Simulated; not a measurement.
Take V$_{3}$Ge in the A15 (Cr3Si type) structure (space group Pm-3n, No. 223; a = 4.7045 Å) as the base.

All numbers come from PBEsol (PAW; 420 eV plane waves; no spin-orbit coupling).

Before the change:

The volume per atom is 13.02 Å³. The band gap comes out as zero.

Now apply this change: hydrostatic tension (pressure −1 GPa).

Problem. What happens to the volume per atom?

Solution. The volume per atom increases by 0.066 Å³ to 13.08 Å³.

Problem. How does this affect the band gap?

Solution. The band gap is still zero.

Load acts through the strain it causes; cell and atoms are relaxed under it. Stability against distortions was not tested. Seeded moments were not kept for the base. All final runs are without spin polarisation.
